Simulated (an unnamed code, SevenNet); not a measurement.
For C (R-3m, No. 166, 4 atoms in the cell; start mp-2516584; flat graphite layers in another stacking than the usual one), the machine-learned potential SevenNet-0 (trained on PBE and PBE+U data) gives:

| Quantity | Value |
|---|---|
| lattice parameter a | 2.468 Å |
| c axis length | 24.543 Å |

What does r²SCAN+rVV10 (unnamed code, plane waves, PAW) give for the same quantities?


- lattice constant a: 2.455 Å (shrinks by 0.5 %)
- lattice parameter c: 20.692 Å (falls by 16 %)

Changes are worked out from the printed values.

Unless a cell is named, each level is at its own relaxed cell (SevenNet-0 10.79, r²SCAN+rVV10 9.00 Å³/atom).

Caveats: both levels keep the same stacking of flat layers, and SevenNet-0's longer c axis is a wider spacing between them, as its PBE training data lack the dispersion attraction that rVV10 adds; the relaxation could not lower the start's symmetry, so the cell can be a saddle point above a distorted one (SevenNet-0). The unnamed code's density-functional and Hartree–Fock values are scalar-relativistic unless marked +SOC, with PAW data made under PBE.

A start named mp-… is a Materials Project structure, which need not be a measured phase.
